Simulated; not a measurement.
Start of a relaxation of (BaS)3/(SnTe)3 rock salt (001) superlattice on BaS:

```yaml
crystal:
  lattice:
    - [4.54567, 0.00000, 0.00000]
    - [0.00000, 4.54567, 0.00000]
    - [0.00000, 0.00000, 19.18418]
  atoms:
    - { symbol: Ba, position: [0.00000, 0.00000, 0.00000] }
    - { symbol: S, position: [0.50000, 0.50000, 0.00000] }
    - { symbol: Ba, position: [0.50000, 0.50000, 0.16755] }
    - { symbol: S, position: [0.00000, 0.00000, 0.16755] }
    - { symbol: Ba, position: [0.00000, 0.00000, 0.33510] }
    - { symbol: S, position: [0.50000, 0.50000, 0.33510] }
    - { symbol: Sn, position: [0.50000, 0.50000, 0.50177] }
    - { symbol: Te, position: [0.00000, 0.00000, 0.50177] }
    - { symbol: Sn, position: [0.00000, 0.00000, 0.66755] }
    - { symbol: Te, position: [0.50000, 0.50000, 0.66755] }
    - { symbol: Sn, position: [0.50000, 0.50000, 0.83333] }
    - { symbol: Te, position: [0.00000, 0.00000, 0.83333] }
```

Level of theory: PBE (plane waves to 420 eV, PAW). No spin–orbit coupling. Its k-point mesh 7×7×2, Fermi–Dirac width 0.01 eV.

Held fixed: cell quantities a, b, angles; free forces relaxed under 0.02 eV/Å.

Problem. What does it relax into, and how much energy is released?

Solution. The energy falls by 0.173 eV, and the end has space group P4/mmm, which the start had and the run cannot lower.

```yaml
crystal:
  lattice:
    - [4.54567, 0.00000, 0.00000]
    - [0.00000, 4.54567, 0.00000]
    - [0.00000, 0.00000, 19.44148]
  atoms:
    - { symbol: Ba, position: [0.00000, 0.00000, 0.00369] }
    - { symbol: S, position: [0.50000, 0.50000, 0.00155] }
    - { symbol: Ba, position: [0.50000, 0.50000, 0.16755] }
    - { symbol: S, position: [0.00000, 0.00000, 0.16755] }
    - { symbol: Ba, position: [0.00000, 0.00000, 0.33141] }
    - { symbol: S, position: [0.50000, 0.50000, 0.33355] }
    - { symbol: Sn, position: [0.50000, 0.50000, 0.49856] }
    - { symbol: Te, position: [0.00000, 0.00000, 0.50688] }
    - { symbol: Sn, position: [0.00000, 0.00000, 0.66755] }
    - { symbol: Te, position: [0.50000, 0.50000, 0.66755] }
    - { symbol: Sn, position: [0.50000, 0.50000, 0.83654] }
    - { symbol: Te, position: [0.00000, 0.00000, 0.82822] }
```
